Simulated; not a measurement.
# MgCl2 (R-3m, No. 166): properties by level of theory

| level (code) | lattice constant a (Å) | c axis length (Å) |
|---|---|---|
| PBE | 3.675 | 20.328 |
| PBE-D3(BJ) | 3.624 | 17.617 |
| r²SCAN | 3.643 | 18.233 |
| r²SCAN-D4 | 3.630 | 17.694 |
| HSE06 | 3.648 | 20.095 |

Caveats: the relaxation could not lower the start's symmetry, so the cell can be a saddle point above a distorted one (PBE, PBE-D3(BJ), r²SCAN, r²SCAN-D4, HSE06). The program's density-functional and Hartree–Fock values are scalar-relativistic unless marked +SOC, with PAW data made under PBE.

Computed values are for the static lattice.

The program is a first-principles code.
